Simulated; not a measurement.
Start of a relaxation of (Zn,Cd)S alloy cell Cd3ZnS4 (wurtzite start), prepared with a machine-learned potential:

```yaml
crystal:
  lattice:
    - [8.24212, 0.00000, 0.00000]
    - [0.00000, 7.13445, 0.00000]
    - [0.00000, 0.00000, 6.71973]
  atoms:
    - { symbol: Zn, position: [0.00000, 0.33982, 0.99936] }
    - { symbol: Cd, position: [0.50000, 0.33102, 0.99829] }
    - { symbol: Cd, position: [0.24009, 0.83167, 0.00123] }
    - { symbol: Cd, position: [0.75991, 0.83167, 0.00123] }
    - { symbol: Cd, position: [0.24009, 0.16833, 0.50123] }
    - { symbol: Cd, position: [0.75991, 0.16833, 0.50123] }
    - { symbol: Cd, position: [0.50000, 0.66898, 0.49829] }
    - { symbol: Zn, position: [0.00000, 0.66018, 0.49936] }
    - { symbol: S, position: [0.00000, 0.35299, 0.35723] }
    - { symbol: S, position: [0.50000, 0.32749, 0.37882] }
    - { symbol: S, position: [0.23363, 0.82509, 0.38392] }
    - { symbol: S, position: [0.76637, 0.82509, 0.38392] }
    - { symbol: S, position: [0.23363, 0.17491, 0.88391] }
    - { symbol: S, position: [0.76637, 0.17491, 0.88391] }
    - { symbol: S, position: [0.50000, 0.67251, 0.87882] }
    - { symbol: S, position: [0.00000, 0.64701, 0.85723] }
```

All values below come from PBE (plane waves to 420 eV, PAW). Spin–orbit coupling is left out. Its k-point mesh 3×4×4, Fermi–Dirac width 0.01 eV.

Held fixed: nothing of the cell; free forces relaxed under 0.03 eV/Å.

Problem. What does it relax into, and how much energy is released?

Solution. The energy falls by 0.017 eV, and the end has space group Pmc2_1, which the start had and the run cannot lower.

```yaml
crystal:
  lattice:
    - [8.22843, 0.00000, 0.00000]
    - [0.00000, 7.10648, 0.00000]
    - [0.00000, 0.00000, 6.67680]
  atoms:
    - { symbol: Zn, position: [0.00000, 0.33944, 0.99738] }
    - { symbol: Cd, position: [0.50000, 0.33219, 0.99902] }
    - { symbol: Cd, position: [0.23824, 0.83109, 0.00062] }
    - { symbol: Cd, position: [0.76176, 0.83109, 0.00062] }
    - { symbol: Cd, position: [0.23824, 0.16891, 0.50062] }
    - { symbol: Cd, position: [0.76176, 0.16891, 0.50062] }
    - { symbol: Cd, position: [0.50000, 0.66781, 0.49902] }
    - { symbol: Zn, position: [0.00000, 0.66056, 0.49738] }
    - { symbol: S, position: [0.00000, 0.35563, 0.35404] }
    - { symbol: S, position: [0.50000, 0.32564, 0.38211] }
    - { symbol: S, position: [0.23368, 0.82457, 0.38510] }
    - { symbol: S, position: [0.76632, 0.82457, 0.38510] }
    - { symbol: S, position: [0.23368, 0.17543, 0.88510] }
    - { symbol: S, position: [0.76632, 0.17543, 0.88510] }
    - { symbol: S, position: [0.50000, 0.67436, 0.88211] }
    - { symbol: S, position: [0.00000, 0.64437, 0.85404] }
```
